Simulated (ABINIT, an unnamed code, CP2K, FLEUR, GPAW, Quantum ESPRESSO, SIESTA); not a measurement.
## Os (P1, 4 atoms in the cell) computed with different codes at matched settings

Self-consistent single point, at a second geometry (atoms moved at random). First geometry:

```yaml
crystal:
  lattice:
    - [2.74343, 0.00000, 0.00000]
    - [-1.37171, 2.37588, 0.00000]
    - [0.00000, 0.00000, 8.82699]
  atoms:
    - { symbol: Os, position: [0.00000, 0.00000, 0.00000] }
    - { symbol: Os, position: [0.00000, 0.00000, 0.50000] }
    - { symbol: Os, position: [0.33333, 0.66667, 0.25000] }
    - { symbol: Os, position: [0.66667, 0.33333, 0.75000] }
```

Second geometry:
```
CELL_PARAMETERS angstrom
      2.74343     0.00000     0.00000
     -1.37171     2.37588     0.00000
      0.00000     0.00000     8.82699
ATOMIC_POSITIONS crystal
  Os 0.98626 0.98429 0.99464
  Os 0.03549 0.01904 0.49664
  Os 0.31524 0.66902 0.25296
  Os 0.66301 0.32765 0.75576
```

Shared settings, as the unnamed code writes them: kpoints.mp_grid.grid = 9 9 3; scf.occupations.method = gaussian; scf.occupations.width = 0.0073 Ry. Potentials and cutoffs stand in the table.

```
code                                                                                                                                model  ΔF from the first geometry (meV/atom)  pressure (GPa)  largest force (eV/Å)           cutoff
----------------  -----------------------------------------------------------------------------------------------------------------------  -------------------------------------  --------------  --------------------  ---------------
GPAW                                                                                         PBE, GPAW PAW datasets PBE (gpaw-data 1.0.1)                                   30.5           -2.02                 1.231           600 eV
ABINIT                                                                                                        PBE, PAW (JTH v2.0 PBE PAW)                                   30.9            0.13                 1.256            40 Ry
Quantum ESPRESSO                                                                        PBE, SSSP 1.1.2 efficiency (PBE) pseudopotentials                                   31.0           -0.16                 1.254            40 Ry
SIESTA            GGA PBE, numerical atomic orbitals DZP, PseudoDojo PBE standard norm-conserving potentials (rewritten from UPF to PSML)                                   36.2           -3.81                 1.542      grid 300 Ry
CP2K                                                              PBE, GPW, DZVP-MOLOPT-SR-GTH basis, GTH-PBE potentials (GTH_POTENTIALS)                                   30.6           -4.04                 1.232      grid 500 Ry
unnamed                                                                                                                    PBE, PAW files                                   31.0            0.04                 1.254          30.9 Ry
FLEUR                                                                        PBE, all-electron FLAPW (FLEUR), scalar-relativistic valence                                      –               –                 1.305  Kmax 4.2 1/bohr
```

Size of the force on each atom (eV/Å): Sizes of forces hide their directions.

| code | Os1 | Os2 | Os3 | Os4 |
|---|---|---|---|---|
| GPAW | 1.128 | 1.004 | 0.867 | 1.231 |
| ABINIT | 1.151 | 1.015 | 0.879 | 1.256 |
| Quantum ESPRESSO | 1.150 | 1.019 | 0.881 | 1.254 |
| SIESTA | 1.432 | 1.205 | 1.070 | 1.542 |
| CP2K | 1.128 | 1.007 | 0.868 | 1.232 |
| unnamed code | 1.150 | 1.020 | 0.882 | 1.254 |
| FLEUR | 1.200 | 1.055 | 0.916 | 1.305 |

A dash marks a value that a program does not give, or that is left out as unsure.

On the unnamed code's run: spin-orbit coupling is off. Spin polarisation is off.

The spread over the programs that give each value: ΔF from the first geometry within 5.7 meV/atom; pressure within 4.17 GPa; largest force within 0.311 eV/Å.

SIESTA and CP2K use small atom-centred bases, whose incompleteness enters pressures, forces and empty levels differently from a plane-wave cutoff. FLEUR treats all electrons, but the usual bases taken here (sphere radii, linearisation, local orbitals, empty states) were not tested for convergence, so the values are no reference for the others. The unnamed code's pressure is given at a fixed set of plane waves, as the other plane-wave codes print theirs; with its correction for the finite basis it is 0.15 GPa. In the pressure, GPAW (by 1.95), SIESTA (by 3.75) and CP2K (by 3.97) lie more than 1 GPa from the median of the plane-wave programs. In the force vectors, SIESTA (by 0.289) lies more than 0.08 eV/Å from the median of the plane-wave programs.

The starting cell was generated: these elements placed on a structure prototype, without a prior relaxation; it need not be a known phase or ordering of this composition. Its lattice was rescaled by a random factor within 2.5 % of one. For this run, on top of that: atoms moved at random.

Keys are those of the unnamed code.
